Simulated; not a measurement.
Start of a relaxation of monoclinic HfO2 (0 0 1) on alpha cristobalite (0 0 1) (film strained to the substrate, started from cuts of the bulks and a machine-learned relaxation; slabs Si8O16 and Hf12O24, which can lie off the formulas), prepared with a machine-learned potential:

```
CELL_PARAMETERS angstrom
      5.08305     0.00000    -0.04212
      0.00000     5.08305    -0.00737
      0.99688    -0.04794    32.85124
ATOMIC_POSITIONS crystal
  Si 0.14279 0.23425 0.16167
  Si 0.80702 0.82869 0.05762
  Si 0.64476 0.31789 0.10841
  Si 0.23178 0.73738 0.21484
  O  0.21050 0.43592 0.19779
  O  0.33862 0.30091 0.12246
  O  0.70940 0.60450 0.08775
  O  0.84164 0.27024 0.14560
  O  0.99463 0.82238 0.01981
  O  0.17678 0.93127 0.17577
  O  0.52445 0.80244 0.23041
  O  0.68883 0.10354 0.07209
  Si 0.14885 0.26179 0.38104
  Si 0.72130 0.82448 0.26932
  Si 0.65467 0.32622 0.32505
  Si 0.24843 0.77762 0.43354
  O  0.23455 0.48034 0.41464
  O  0.37433 0.24445 0.34507
  O  0.63344 0.61249 0.30323
  O  0.87656 0.34278 0.35926
  O  0.01701 0.77099 0.25110
  O  0.10527 0.97438 0.40132
  O  0.54497 0.90330 0.44198
  O  0.72300 0.11744 0.28839
  Hf 0.39029 0.50627 0.56399
  Hf 0.45021 0.02219 0.49874
  Hf 0.87767 0.09743 0.57179
  Hf 0.95142 0.62303 0.64159
  O  0.10228 0.76624 0.58135
  O  0.71674 0.93785 0.62758
  O  0.60533 0.82520 0.54402
  O  0.13390 0.79163 0.48104
  O  0.65956 0.39999 0.60570
  O  0.16458 0.30725 0.61303
  O  0.17427 0.23495 0.53313
  O  0.66802 0.30656 0.52647
  Hf 0.36126 0.70684 0.72403
  Hf 0.45225 0.18389 0.65689
  Hf 0.86188 0.27556 0.73820
  Hf 0.93038 0.79400 0.80545
  O  0.08865 0.94971 0.74828
  O  0.70518 0.12378 0.79303
  O  0.59372 0.03339 0.71115
  O  0.21958 0.85963 0.66632
  O  0.64337 0.58566 0.76548
  O  0.15282 0.48930 0.77480
  O  0.15425 0.40033 0.69403
  O  0.66685 0.49647 0.68456
  Hf 0.34354 0.87407 0.88572
  Hf 0.42809 0.35989 0.82039
  Hf 0.84459 0.45044 0.90402
  Hf 0.90389 0.95868 0.95929
  O  0.09731 0.14303 0.91307
  O  0.74736 0.30945 0.96292
  O  0.57602 0.21359 0.87540
  O  0.19605 0.03726 0.83029
  O  0.63643 0.78418 0.92695
  O  0.13764 0.67498 0.93227
  O  0.12040 0.57152 0.85504
  O  0.63292 0.67613 0.84666
```

Computed with PBE (plane waves to 420 eV, PAW). No spin–orbit coupling; the runs are not spin-polarised. Its k-point mesh 5×5×1, Fermi–Dirac width 0.05 eV.

Held fixed: cell quantities a, b, gamma; free forces relaxed under 0.04 eV/Å.

Problem. What does it relax into, and how much energy is released?

Solution. The energy falls by 3.457 eV, and the end has space group P1.

```
CELL_PARAMETERS angstrom
      5.08294     0.00019    -0.05406
      0.00165     5.08032     0.16677
      0.90842     1.07589    31.49174
ATOMIC_POSITIONS crystal
  Si 0.16253 0.49460 0.13937
  Si 0.76834 0.09239 0.03207
  Si 0.65670 0.59840 0.08318
  Si 0.19225 0.96714 0.19770
  O  0.26118 0.71176 0.17092
  O  0.38913 0.46094 0.10258
  O  0.58682 0.90223 0.06601
  O  0.88662 0.58951 0.11785
  O  0.04641 0.93224 0.03189
  O  0.10924 0.21213 0.16475
  O  0.45145 0.04814 0.22288
  O  0.75768 0.41460 0.04243
  Si 0.13837 0.36548 0.37262
  Si 0.68567 0.97493 0.25630
  Si 0.64984 0.44792 0.31476
  Si 0.22614 0.85778 0.42659
  O  0.21723 0.56084 0.40954
  O  0.37487 0.35138 0.33730
  O  0.59600 0.72968 0.28868
  O  0.87583 0.48322 0.34951
  O  0.94888 0.89278 0.23015
  O  0.07987 0.06767 0.39288
  O  0.52712 0.96683 0.43453
  O  0.74864 0.23411 0.28161
  Hf 0.40052 0.47733 0.56614
  Hf 0.46037 0.04433 0.49536
  Hf 0.88232 0.05388 0.57225
  Hf 0.95710 0.54461 0.64682
  O  0.10752 0.72158 0.58486
  O  0.71340 0.85609 0.63061
  O  0.60650 0.80668 0.54222
  O  0.11570 0.86227 0.47614
  O  0.66850 0.33380 0.60892
  O  0.17229 0.24466 0.61782
  O  0.18478 0.22314 0.53438
  O  0.67901 0.30349 0.52566
  Hf 0.37100 0.58388 0.73324
  Hf 0.45958 0.09348 0.66180
  Hf 0.87050 0.14378 0.74689
  Hf 0.94345 0.63375 0.81859
  O  0.10342 0.81841 0.76003
  O  0.71120 0.96047 0.80530
  O  0.60996 0.90882 0.71891
  O  0.22175 0.76990 0.67398
  O  0.65264 0.43842 0.77759
  O  0.16173 0.33966 0.78738
  O  0.16299 0.29089 0.70252
  O  0.67359 0.39033 0.69225
  Hf 0.35641 0.67883 0.90418
  Hf 0.44076 0.18973 0.83286
  Hf 0.85046 0.25237 0.91852
  Hf 0.94268 0.71105 0.98161
  O  0.09631 0.93226 0.93255
  O  0.68532 0.06430 0.98228
  O  0.58647 0.01577 0.89197
  O  0.20521 0.86651 0.84613
  O  0.65802 0.56495 0.94538
  O  0.15548 0.44116 0.95489
  O  0.13270 0.38830 0.87198
  O  0.64585 0.49052 0.86273
```
